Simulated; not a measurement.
Cubic perovskite BaZrO₃ was calculated with Hartree–Fock (plane waves, PAW).

Run with plane-wave cutoff 460 eV, 6×6×6 k mesh, Fermi–Dirac smearing 0.01 eV, scalar-relativistic PAW data made under PBE.

The volume scan:

```json
[
 {"V (Å³/atom)": "14.420", "E − E_lowest (meV/atom)": "19.53", "P (GPa)": "9.16"},
 {"V (Å³/atom)": "14.805", "E − E_lowest (meV/atom)": "3.92", "P (GPa)": "3.94"},
 {"V (Å³/atom)": "15.179", "E − E_lowest (meV/atom)": "0.00", "P (GPa)": "-0.49"},
 {"V (Å³/atom)": "15.558", "E − E_lowest (meV/atom)": "5.94", "P (GPa)": "-4.45"},
 {"V (Å³/atom)": "15.938", "E − E_lowest (meV/atom)": "20.68", "P (GPa)": "-7.92"}
]
```

Estimate the bulk modulus and its pressure derivative from these points.

V0 = 15.135 Å³/atom, B0 = 171 GPa, B′ = 4.2 (fit to the energies at full precision).

Measured, for comparison: bulk modulus 189 GPa (temperature not stated, not corrected to a static lattice; as tabulated in Sepliarsky et al. (2023), arXiv:2212.03924); equilibrium volume per atom 14.72 Å³/atom (temperature not stated, not corrected to a static lattice; as tabulated in Evaestov et al. (2010), arXiv:1010.1170). Computed (rounded) less measured: bulk modulus -10 %. The computed equilibrium volume is larger than the measured one.

Spin–orbit coupling is not included.

Computed values are for the static lattice.

Cost on a shared machine: around 40 core-minutes (rough).

The program is a first-principles code.
